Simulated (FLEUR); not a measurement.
A self-consistent single point of Te2Ru (Pnnm, 6 atoms in the cell) with FLEUR.

Method of the run: PBEsol, all-electron FLAPW (FLEUR), scalar-relativistic valence.

The change in words: lattice scaled by 0.98. Reference geometry:
```
Te2Ru
1.0
    5.27597     0.00000     0.00000
    0.00000     6.37117     0.00000
    0.00000     0.00000     3.99973
Te Ru
4 2
Direct
  0.21981   0.36691   0.00000
  0.78019   0.63309   0.00000
  0.71981   0.13309   0.50000
  0.28019   0.86691   0.50000
  0.00000   0.00000   0.00000
  0.50000   0.50000   0.50000
```

Reference input (self-consistent single point, DFT, PBEsol, all-electron FLAPW (FLEUR), scalar-relativistic valence): Kmax = 4.4 1/bohr; GmaxXC = 15.4 1/bohr; xcFunctional = PBEs; jspins = 1; l_soc = F; mode = hist; fermiSmearingEnergy = 0.00036749 Htr; mesh (inpgen div1-3) = 3 3 4; inpgen gamma flag = true; Gmax = 15.4 1/bohr; numbands = 0; maxIterBroyd = 40. This run's input differs from it in these lines:

```diff
@@ -3,5 +3,5 @@
 &input film=f /
-5.2759720000 0.0000000000 0.0000000000
-0.0000000000 6.3711740000 0.0000000000
-0.0000000000 0.0000000000 3.9997340000
+5.1704530000 0.0000000000 0.0000000000
+0.0000000000 6.2437510000 0.0000000000
+0.0000000000 0.0000000000 3.9197390000
 1.8897261246
@@ -48,5 +48,5 @@
          <bravaisMatrix>
-            <row-1>    9.9701421210581120     0.0000000000000000     0.0000000000000000</row-1>
-            <row-2>    0.0000000000000000    12.0397739521722791     0.0000000000000000</row-2>
-            <row-3>    0.0000000000000000     0.0000000000000000     7.5584018312508565</row-3>
+            <row-1>    9.7707401101164439     0.0000000000000000     0.0000000000000000</row-1>
+            <row-2>    0.0000000000000000    11.7989793801973732     0.0000000000000000</row-2>
+            <row-3>    0.0000000000000000     0.0000000000000000     7.4072331899134785</row-3>
          </bravaisMatrix>
```

Log, with long lists cut:

```
 Iteration:     1   Distance:       9.33379480 me/bohr^3
 Iteration:     2   Distance:       8.80554758 me/bohr^3
 Iteration:     3   Distance:       3.12886372 me/bohr^3
 Iteration:     4   Distance:       2.24545595 me/bohr^3
 Iteration:     5   Distance:       1.92827844 me/bohr^3
   [... 8 lines left out ...]
 Iteration:    14   Distance:       0.00004446 me/bohr^3
 Iteration:    15   Distance:       0.00001599 me/bohr^3
 Iteration:    16   Distance:       0.00001201 me/bohr^3
 Iteration:    17   Distance:       0.00000156 me/bohr^3
 Reset of history
 Run finished successfully
 Stop message:
   Structural relaxation: new displacements generated

[file out, last iteration]
             iter=     18
[...]
          total density-effective poten   -6.0021154260E+04
          total charge density-energy d   -9.5655991599E+02
 Updated energy parameters for spin:           1
[...]
 fermi energy and band-weighting factors:
   [... 6 lines left out ...]

[...]
FERMIE:
          first approx. to ef    (T=0)  :   0.445906 htr   (energy of the highest occ. eigenvalue)
          number of occ. states  (T=0)  :        552
          first approx. to seigv (T=0)  : -40.734830 htr
          sum of weights of occ. states :  46.000000
          sum of semicore charge        :   0.000000 e
FERHIS:  Fermi-Energy by histogram:
          bandgap                     :   0.019645 htr
   [... lines left out ...]
          charge neutrality (T=0)     :   0.000000    (zero if the highest occ. eigenvalue is "entirely" occupied)
 Direct bandgap for spin            1 :    4.3308467616003599E-002  Htr
 ---->    free energy=                    -36235.3158460661 htr
   [... lines left out ...]
      extrapolation for T->0
 ---->    total electron energy=          -36235.3158460661 htr
 ***** TOTAL FORCES ON ATOMS *****
 TOTAL FORCE FOR ATOM TYPE=  1  X=  2.148   Y=  4.329   Z=  0.000
                       FX_TOT=-0.000181 FY_TOT=-0.001205 FZ_TOT= 0.000000
 TOTAL FORCE FOR ATOM TYPE=  2  X=  0.000   Y=  0.000   Z=  0.000
                       FX_TOT= 0.000000 FY_TOT= 0.000000 FZ_TOT= 0.000000
```

The run converged in 17 iterations. FLEUR gives forces in its relaxation mode, with a further iteration, so its stop message speaks of a relaxation. Against the reference run the free energy goes up by 40.4 meV/atom, the largest force goes from 0.113 to 0.063 eV/Å and the gap on the mesh goes from 0.455 to 0.535 eV.

The starting cell comes from a database of computed structures (which also holds hypothetical and non-ambient phases and stackings), without a prior relaxation at this level. Its lattice was rescaled by a random factor within 2.5 % of one. For this run, on top of that: lattice scaled by 0.98. Spin-orbit coupling is off. Values depend on the basis (sphere radii, cutoffs, local orbitals), which need not be converged.

Cost on one core of a shared machine: roughly 6 min.
